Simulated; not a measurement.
Consider a periodic stack without vacuum, tetragonal ZrO2 (1 1 0) on alpha quartz (1 0 0) (film strained to the substrate, faces as cut): substrate slab Si7O18, film Zr10O16, surface cells [[0, 1], [-1, 0]] and [[1, 0], [0, 1]], film strained by -1.9 and +4.3 %, faces O/O and Zr/Zr as cut (like faces can put a slab off its formula). Its start:

```
CELL_PARAMETERS angstrom
      5.50951     0.00000     0.02743
      0.00000     5.02113    -0.02675
      1.96990     0.27673    24.89154
ATOMIC_POSITIONS crystal
  Si 0.26692 0.82340 0.09035
  O  0.10340 0.01531 0.13099
  O  0.89274 0.17973 0.00343
  O  0.43533 0.99912 0.04661
  O  0.09975 0.63916 0.05376
  O  0.70987 0.27504 0.16557
  O  0.43515 0.63358 0.12515
  Si 0.19282 0.32421 0.27053
  Si 0.90220 0.05054 0.18178
  Si 0.56430 0.55012 0.17881
  O  0.01862 0.51773 0.30878
  O  0.75698 0.77413 0.19476
  O  0.36484 0.51064 0.22989
  O  0.03000 0.13232 0.23553
  O  0.61923 0.76571 0.34692
  O  0.35565 0.13967 0.30729
  Si 0.10384 0.83272 0.45078
  Si 0.82290 0.54776 0.36088
  Si 0.48515 0.04826 0.36051
  O  0.90648 0.00838 0.48837
  O  0.68876 0.26477 0.37451
  O  0.28715 0.01878 0.41229
  O  0.95878 0.63480 0.41299
  O  0.42100 0.18888 0.53228
  O  0.24384 0.65650 0.49372
  Zr 0.70866 0.01867 0.55790
  Zr 0.22719 0.48842 0.56615
  Zr 0.64602 0.52334 0.66603
  Zr 0.12825 0.00435 0.66284
  O  0.88914 0.28508 0.60295
  O  0.38308 0.27081 0.63404
  O  0.96270 0.76970 0.61012
  O  0.48098 0.73511 0.60140
  Zr 0.67264 0.06424 0.77064
  Zr 0.11743 0.54197 0.76637
  O  0.83395 0.78941 0.71583
  O  0.34117 0.78253 0.70937
  O  0.94298 0.29402 0.71036
  O  0.44667 0.31877 0.73449
  Zr 0.56475 0.52781 0.87787
  Zr 0.12974 0.03828 0.87750
  O  0.77723 0.41587 0.80761
  O  0.25674 0.38950 0.83840
  O  0.00708 0.89781 0.80824
  O  0.48660 0.88414 0.83404
  Zr 0.59361 0.03149 0.97249
  Zr 0.05390 0.51500 0.98114
  O  0.80002 0.71766 0.93586
  O  0.30688 0.78350 0.93111
  O  0.80956 0.22606 0.90334
  O  0.34372 0.29077 0.93817
```

The start was prepared with a machine-learned potential, and the result is one local minimum, with the in-plane cell held and forces under 0.04 eV/Å; the film can end far from its bulk form.

Computed with PBE (plane waves to 420 eV, PAW). Spin–orbit coupling is left out; the runs are not spin-polarised; PBE gaps are too small against experiment. Its k-point mesh 4×5×1, Fermi–Dirac width 0.05 eV.

Task: Predict the relaxed interface.

Result: The interface area comes out as 27.7 Å² and the period is 23.94 Å. The gaps between the outermost planes at the two interfaces is 0.87 and 0.89 Å and the O–Zr contacts across the interfaces within 1.22 times the sum of covalent radii is 9, mean 2.01 Å. The Si–Zr contacts across the interfaces within 1.22 times the sum of covalent radii is 5, mean 3.41 Å.
